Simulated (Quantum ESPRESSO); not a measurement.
**Quantum ESPRESSO run on HfMg14Sb (P-6m2, 16 atoms in the cell): self-consistent single point**

Computed with LDA (PZ), GBRV 1.5 ultrasoft (LDA) pseudopotentials (plane waves; Quantum ESPRESSO).

Input:

```fortran
&CONTROL
  calculation = 'scf'
  prefix = 'pwscf'
  outdir = './work'
  pseudo_dir = './'
  tprnfor = .true.
  tstress = .true.
/
&SYSTEM
  ibrav = 4
  A = 6.3592997978
  C = 10.4185100000
  nat = 16
  ntyp = 3
  ecutwfc = 40
  ecutrho = 320
  occupations = 'smearing'
  smearing = 'marzari-vanderbilt'
  degauss = 0.0147
/
&ELECTRONS
  conv_thr = 1.0d-10
  mixing_beta = 0.3
/
ATOMIC_SPECIES
Mg    24.3050  mg_lda_v1.4.uspp.F.UPF
Hf   178.4900  hf_lda_v1.uspp.F.UPF
Sb   121.7600  sb_lda_v1.4.uspp.F.UPF
ATOMIC_POSITIONS {crystal}
Mg    0.9973800000    0.4986900000    0.0000000000
Mg    0.5013100000    0.0026200000    0.0000000000
Mg    0.5013100000    0.4986900000    0.0000000000
Mg    0.0050000000    0.5025000000    0.5000000000
Mg    0.4975000000    0.9950000000    0.5000000000
Mg    0.4975000000    0.5025000000    0.5000000000
Mg    0.1629400000    0.8370600000    0.2540900000
Mg    0.6741200000    0.8370600000    0.7459100000
Mg    0.1629400000    0.3258800000    0.2540900000
Mg    0.1629400000    0.8370600000    0.7459100000
Mg    0.6741200000    0.8370600000    0.2540900000
Mg    0.1629400000    0.3258800000    0.7459100000
Mg    0.6666666667    0.3333333333    0.2551900000
Mg    0.6666666667    0.3333333333    0.7448100000
Hf    0.0000000000    0.0000000000    0.5000000000
Sb    0.0000000000    0.0000000000    0.0000000000
K_POINTS {automatic}
5 5 3  0 0 0
```

The program printed (abridged):

```
     G-vector sticks info
     --------------------
     sticks:   dense  smooth     PW     G-vecs:    dense   smooth      PW
     Sum        3205    1585    439               238169    84115   12323

     bravais-lattice index     =            4
     lattice parameter (alat)  =      12.0173  a.u.
     unit-cell volume          =    2462.3594 (a.u.)^3
     number of atoms/cell      =           16
     number of atomic types    =            3
     number of electrons       =       167.00
     number of Kohn-Sham states=          101
     kinetic-energy cutoff     =      40.0000  Ry
     charge density cutoff     =     320.0000  Ry
     scf convergence threshold =      1.0E-10
     mixing beta               =       0.3000
     number of iterations used =            8  plain     mixing
     Exchange-correlation=  SLA  PZ   NOGX NOGC
                           (   1   1   0   0   0   0   0)

     crystal axes: (cart. coord. in units of alat)
               a(1) = (   1.000000   0.000000   0.000000 )
               a(2) = (  -0.500000   0.866025   0.000000 )
               a(3) = (   0.000000   0.000000   1.638311 )

     reciprocal axes: (cart. coord. in units 2 pi/alat)
               b(1) = (  1.000000  0.577350 -0.000000 )
               b(2) = (  0.000000  1.154701  0.000000 )
               b(3) = (  0.000000 -0.000000  0.610385 )

     ./mg_lda_v1.4.uspp.F.UPF
     Pseudo is Ultrasoft, Zval = 10.0
     Using radial grid of  821 points,  7 beta functions with:
     Q(r) pseudized with  8 coefficients,  rinner =    1.200   1.200   1.200
                                                       1.200   1.200

     ./hf_lda_v1.uspp.F.UPF
     Pseudo is Ultrasoft + core correction, Zval = 12.0
     Using radial grid of  921 points,  8 beta functions with:
     Q(r) pseudized with  6 coefficients,  rinner =    1.200   1.200   1.200
                                                       1.200   1.200   1.200
   [... lines left out ...]

     number of k points=    10  Marzari-Vanderbilt smearing, width (Ry)=  0.0147
                       cart. coord. in units 2pi/alat
        k(    1) = (   0.0000000   0.0000000   0.0000000), wk =   0.0266667
        k(    2) = (   0.0000000   0.0000000   0.2034616), wk =   0.0533333
        k(    3) = (   0.0000000   0.2309401   0.0000000), wk =   0.1600000
        k(    4) = (   0.0000000   0.2309401   0.2034616), wk =   0.3200000
        k(    5) = (   0.0000000   0.4618802   0.0000000), wk =   0.1600000
        k(    6) = (   0.0000000   0.4618802   0.2034616), wk =   0.3200000
        k(    7) = (   0.2000000   0.3464102   0.0000000), wk =   0.1600000
        k(    8) = (   0.2000000   0.3464102   0.2034616), wk =   0.3200000
        k(    9) = (   0.2000000   0.5773503   0.0000000), wk =   0.1600000
        k(   10) = (   0.2000000   0.5773503   0.2034616), wk =   0.3200000

     Dense  grid:   238169 G-vectors     FFT dimensions: (  72,  72, 120)

     Smooth grid:    84115 G-vectors     FFT dimensions: (  50,  50,  80)

     Initial potential from superposition of free atoms

     starting charge     159.7972, renormalised to     167.0000

     negative rho (up, down):  1.115E-01 0.000E+00
     Self-consistent Calculation

     iteration #  1     ecut=    40.00 Ry     beta= 0.30
     Davidson diagonalization with overlap
     ethr =  1.00E-02,  avg # of iterations =  6.2

     negative rho (up, down):  1.073E-01 0.000E+00

     total energy              =   -2087.06031582 Ry
     estimated scf accuracy    <      23.88032740 Ry

     iteration #  2     ecut=    40.00 Ry     beta= 0.30
     Davidson diagonalization with overlap
     ethr =  1.00E-02,  avg # of iterations =  5.0

     negative rho (up, down):  1.067E-01 0.000E+00

     total energy              =   -2089.86322463 Ry
     estimated scf accuracy    <      64.03586628 Ry

     iteration #  3     ecut=    40.00 Ry     beta= 0.30
     Davidson diagonalization with overlap
     ethr =  1.00E-02,  avg # of iterations =  3.5

     negative rho (up, down):  1.070E-01 0.000E+00

     total energy              =   -2094.13572649 Ry
     estimated scf accuracy    <       2.87581613 Ry

   [... 12 blocks of this kind left out ...]

     iteration # 16     ecut=    40.00 Ry     beta= 0.30
     Davidson diagonalization with overlap
     ethr =  1.08E-13,  avg # of iterations =  3.7

     negative rho (up, down):  1.104E-01 0.000E+00

     total energy              =   -2094.00811267 Ry
     estimated scf accuracy    <          1.2E-10 Ry

     iteration # 17     ecut=    40.00 Ry     beta= 0.30
     Davidson diagonalization with overlap
     ethr =  1.00E-13,  avg # of iterations =  2.0

     negative rho (up, down):  1.104E-01 0.000E+00
     End of self-consistent calculation

          k = 0.0000 0.0000 0.0000 ( 10455 PWs)   bands (ev):

   -69.2254 -69.2238 -69.2238 -69.0767 -69.0767 -68.8940 -68.8940 -68.8923
   -68.8923 -68.8923 -68.8923 -68.5523 -68.5506 -68.5506 -55.8303 -36.6705
   -36.6704 -36.6704 -36.6602 -36.6521 -36.6495 -36.6495 -36.6482 -36.6482
   -36.5117 -36.5117 -36.5117 -36.5117 -36.5099 -36.5098 -36.3486 -36.3485
   -36.3392 -36.3392 -36.3391 -36.3391 -36.3309 -36.3309 -36.3308 -36.3308
   -36.3268 -36.3267 -36.3184 -36.3183 -36.3079 -36.3079 -36.3079 -36.3079
   -36.0147 -36.0084 -36.0061 -36.0061 -35.9949 -35.9949 -35.9584 -35.9584
   -35.9507 -24.4471 -24.4471 -24.4452 -22.3595 -22.3595 -22.3459 -22.3459
   -22.3452  -3.5247  -0.0925   0.5888   2.0124   2.8874   2.8874   3.7124
     4.0234   4.0234   4.1751   4.2651   5.0968   5.0968   5.1871   5.1901
     5.1901   5.2799   5.4002   5.4002   5.4555   5.4555   5.5372   5.8864
     7.6361   7.6361   8.0140   8.3269   8.4392   8.4392   9.0890   9.0890
     9.2146   9.2146   9.2471   9.3438   9.7988

          k = 0.0000 0.0000 0.2035 ( 10504 PWs)   bands (ev):

   -69.2254 -69.2238 -69.2238 -69.0767 -69.0767 -68.8940 -68.8940 -68.8923
   -68.8923 -68.8923 -68.8923 -68.5523 -68.5506 -68.5506 -55.8303 -36.6705
   -36.6704 -36.6704 -36.6602 -36.6521 -36.6495 -36.6495 -36.6482 -36.6482
   -36.5118 -36.5118 -36.5117 -36.5117 -36.5099 -36.5098 -36.3486 -36.3484
   -36.3392 -36.3392 -36.3391 -36.3391 -36.3309 -36.3309 -36.3308 -36.3308
   -36.3268 -36.3267 -36.3185 -36.3182 -36.3079 -36.3079 -36.3079 -36.3079
   -36.0147 -36.0084 -36.0061 -36.0061 -35.9949 -35.9949 -35.9584 -35.9584
   -35.9507 -24.4471 -24.4471 -24.4453 -22.3595 -22.3595 -22.3459 -22.3459
   -22.3452  -3.5219  -0.2559   0.9149   2.0024   2.8888   2.8888   3.1351
     4.1465   4.1465   4.3553   4.4012   4.6504   4.6504   4.8244   4.9589
     4.9589   5.1235   5.5814   5.5814   6.2787   6.2787   6.5484   6.6975
     7.0119   7.4295   7.4295   7.5470   7.5470   7.9267   8.1778   9.2936
     9.2936   9.5279   9.5279   9.7714  10.9641

   [... 8 blocks of this kind left out ...]

     the Fermi energy is     6.3102 ev

   [... lines left out ...]
!    total energy              =   -2094.00811267 Ry
   [... lines left out ...]
     atom    5 type  1   force =     0.00000000   -0.00159801    0.00000000
     atom    6 type  1   force =    -0.00138392    0.00079901    0.00000000
     atom    7 type  1   force =    -0.00248203    0.00143300    0.00104377
     atom    8 type  1   force =     0.00248203    0.00143300   -0.00104377
     atom    9 type  1   force =     0.00000000   -0.00286600    0.00104377
     atom   10 type  1   force =    -0.00248203    0.00143300   -0.00104377
     atom   11 type  1   force =     0.00248203    0.00143300    0.00104377
     atom   12 type  1   force =    -0.00000000   -0.00286600   -0.00104377
     atom   13 type  1   force =     0.00000000    0.00000000    0.00033368
     atom   14 type  1   force =     0.00000000    0.00000000   -0.00033368
     atom   15 type  2   force =     0.00000000    0.00000000    0.00000000
     atom   16 type  3   force =     0.00000000    0.00000000    0.00000000

     Total force =     0.008002     Total SCF correction =     0.000006

     negative rho (up, down):  1.104E-01 0.000E+00
          total   stress  (Ry/bohr**3)                   (kbar)     P=      -27.28
  -0.00015865   0.00000000   0.00000000          -23.34        0.00        0.00
   0.00000000  -0.00015865   0.00000000            0.00      -23.34        0.00
   0.00000000   0.00000000  -0.00023904            0.00        0.00      -35.16

   JOB DONE.
```

The run converged in 17 iterations.

The starting cell comes from a database of computed structures (which also holds hypothetical and non-ambient phases and stackings), without a prior relaxation at this level.

Cost on one core of a shared machine: roughly 8 min.
